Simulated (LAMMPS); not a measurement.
Size series of Si (diamond structure), shape sphere: energies at 0 K of the shapes as cut and relaxed, without annealing.

Method: classical MD, pair style tersoff, file SiC_Erhart-Albe.tersoff; code LAMMPS.

```tsv
atoms	energy above bulk
87	0.746 eV/atom
175	0.551 eV/atom
705	-
1683	0.292 eV/atom
```

Caution (rows 87; 175): the potential energy dips on heating as the particle rearranges, so no melting point is read from it.
